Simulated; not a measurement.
Starting structure for Al on monolayer 1H MoS2, one in a 3x3 cell, started at the site 'bridge S-S (span 3.2 Å)'.

Host crystal: monolayer 1H MoS2, with a band gap (PBE, scalar-relativistic without spin-orbit coupling).

```xyz
28
Lattice="9.5540 0.0000 0.0000 -4.7770 8.2740 0.0000 0.0000 0.0000 22.5000" Properties=species:S:1:pos:R:3 pbc="T T T"
Mo     0.0000     1.8387    11.2500
Mo    -1.5923     4.5967    11.2500
Mo    -3.1847     7.3546    11.2500
Mo     3.1847     1.8387    11.2500
Mo     1.5923     4.5967    11.2500
Mo     0.0000     7.3546    11.2500
Mo     6.3693     1.8387    11.2500
Mo     4.7770     4.5967    11.2500
Mo     3.1847     7.3546    11.2500
S      1.5923     0.9193    12.8127
S      0.0000     3.6773    12.8127
S     -1.5923     6.4353    12.8127
S      4.7770     0.9193    12.8127
S      3.1847     3.6773    12.8127
S      1.5923     6.4353    12.8127
S      7.9616     0.9193    12.8127
S      6.3693     3.6773    12.8127
S      4.7770     6.4353    12.8127
S      1.5923     0.9193     9.6873
S      0.0000     3.6773     9.6873
S     -1.5923     6.4353     9.6873
S      4.7770     0.9193     9.6873
S      3.1847     3.6773     9.6873
S      1.5923     6.4353     9.6873
S      7.9616     0.9193     9.6873
S      6.3693     3.6773     9.6873
S      4.7770     6.4353     9.6873
Al    -0.7962     2.2983    14.4927
```

Method: PBE (plane waves to 420 eV, PAW).

Slab: 28 atoms; k 2x2x1, smearing 0.01 eV, dipole-corrected; 1 atoms held, the rest relaxed; no symmetry held; spin-polarised, no spin-orbit, no U, no dispersion correction. Held atoms (counted from 1): 5.

Which atoms move most when this structure relaxes, how far, and what energy is gained?

the energy falls by 0.44 eV. The run ends with a moment of 0.0 μB a cell, a value that depends on the mesh. At the end it is bonded to 3 S. In PBE it is, or lies within 0.03 eV of, the lowest of the starts that converged. Moves over a fifth of the largest (Å, atoms counted from 1):

| atom | Δx | Δy | Δz |
|---|---|---|---|
| Al28 | 0.77 | -0.46 | 0.08 |

Path of the relaxation:

```tsv
step	E − E_final (eV)	largest force component (eV/Å)
1	0.440	1.524
2	0.268	0.743
3	0.160	0.264
4	0.096	0.234
5	0.046	0.166
6	0.013	0.059
7	0.005	0.102
9	0.000	0.027
```
